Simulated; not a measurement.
CoP (Pnma, No. 62), treated with PBE (plane waves, PAW).

Run with plane-wave cutoff 500 eV, no spin polarisation, scalar-relativistic PAW data made under PBE.

Computed at the level's own relaxed cell.

**Question.** What does this level give for the equilibrium volume per atom?

**Answer.** 
* **equilibrium volume per atom**: 11.47 Å³/atom

The computed numbers hold no vibrational or temperature effects.

The program is an electronic-structure code.
